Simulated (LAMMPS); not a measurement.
Simulation of a symmetric tilt boundary about [1-10] in Fe (bcc), boundary plane (332).

All values are model results, not measurements: classical MD, pair style eam/fs, file VFe_mm.eam.fs (LAMMPS).

Σ11, energy 1.02 J/m² at 0 K; heated in steps, 60 ps sampled at each, free outer surfaces; the grains are set up as bcc, though real iron is fcc at the steps from 1268 to 1630 K, which lie inside its wider fcc range; steps at which the grains lost their order are left out.

```tsv
T (K)	disordered width (Å)	disordered share in the grains
906	0.1	0.00
1268	0.3	0.00
1449	___	0.00
1630	___	0.00
```

Complete the blanks.


- 1630, disordered width (Å): 1.2
- 1449, disordered width (Å): 0.6
